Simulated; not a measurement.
## Worked energetics: wurtzite AlN(10-10)

Periodic model of wurtzite AlN(10-10), 3 double layers (cell 9.3 x 10.0 Å; k mesh 1x1x1). Level of theory: PBE-D3(BJ) (plane waves to 420 eV, PAW). The slab states were run without spin polarisation. Energies are electronic; tops by NEB or saddle search, between relaxed ends that need not be the lowest states, on an unconverged cell and mesh. The saddle order is not shown.

The reaction: C2H2 binds by two atoms to two surface sites (to an N site 1.8 Å from the first).

The adsorption energy of C2H2 at the start, against the free C2H2 and the surface before it arrives, is -1.01 eV.

Total energies of the cell in eV (only differences have meaning):

| state | energy (eV) |
|---|---|
| start | -33793.858 |
| top of the barrier | -33793.559 |
| end | -33795.291 |

Work out the barrier, the reaction energy, the back barrier, whether reaction or desorption wins, the rate at 523 K and the temperature at which it reaches one per second, for an assumed prefactor of 1e13 per second.

Barrier = -33793.559 - (-33793.858) = 0.30 eV. Reaction energy = -33795.291 - (-33793.858) = -1.43 eV. Back barrier = -33793.559 - (-33795.291) = 1.73 eV.
Against the free C2H2 and the slab the top lies at adsorption energy + barrier = -1.01 + 0.30 = -0.71 eV, below the separated reactants, so on energy alone an adsorbed molecule reacts more readily than it leaves.
With equal prefactors, reaction over desorption at 523 K = exp((1.01 - 0.30) / 0.0451) = about 10^6.8; desorption usually has the larger prefactor, which lowers this ratio.
With an assumed prefactor of 1e13 per second, the rate at 523 K (kT = 0.0451 eV) is 1e13 x exp(-0.30 / 0.0451) = about 10^10.1 per second, and it reaches one per second at T = 0.30 / (8.617e-5 x ln 1e13) = about 120 K.
